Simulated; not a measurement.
zinc blende ZnS, (110) cell, strained to Si +3.0% (held in plane at the lattice of Si strained by +3 %): strain +3.53 and +3.45 % in plane, -2.14 % along the normal after relaxing.

```yaml
crystal:
  lattice:
    - [3.98511, 0.00000, 0.00000]
    - [0.00000, 5.63137, 0.00000]
    - [0.00000, 0.00000, 3.76678]
  atoms:
    - { symbol: Zn, position: [0.00000, 0.00380, 0.00000] }
    - { symbol: S, position: [0.50000, 0.24620, 0.00000] }
    - { symbol: Zn, position: [0.50000, 0.50380, 0.50000] }
    - { symbol: S, position: [0.00000, 0.74620, 0.50000] }
```

Methods: PBE (plane waves to 420 eV, PAW); r2SCAN (plane waves to 500 eV, PAW); PBE with spin-orbit coupling (plane waves to 420 eV, PAW); HSE06 (plane waves to 420 eV, PAW); HSE06 with spin-orbit coupling (plane waves to 420 eV, PAW). Geometries and values that name no level are of the first. Values not marked SOC have no spin–orbit coupling; PBE gaps are too small against experiment. Its k-point mesh 8×6×8, Fermi–Dirac width 0.01 eV. HSE06 ran on meshes of its own (5×4×5, 4×3×5); its edges and gaps are taken over the mesh and over extra points off it, mostly where PBE has its edges.

All levels ran on one geometry.

```json
[
 {"level": "PBE", "mesh": "8×6×8", "gap (eV)": "1.60", "valence edge over the mean potential (eV)": "1.94", "conduction edge (eV)": "3.54"},
 {"level": "r2SCAN", "mesh": "8×6×8", "gap (eV)": "2.13", "valence edge over the mean potential (eV)": "1.67", "conduction edge (eV)": "3.79"},
 {"level": "HSE06", "mesh": "5×4×5", "gap (eV)": "2.78", "valence edge over the mean potential (eV)": "1.23", "conduction edge (eV)": "4.01"},
 {"level": "PBE+SOC", "mesh": "8×6×8", "gap (eV)": "1.60", "valence edge over the mean potential (eV)": "1.94", "conduction edge (eV)": "3.54"},
 {"level": "HSE06+SOC", "mesh": "4×3×5", "gap (eV)": "2.77", "valence edge over the mean potential (eV)": "1.24", "conduction edge (eV)": "4.01"}
]
```
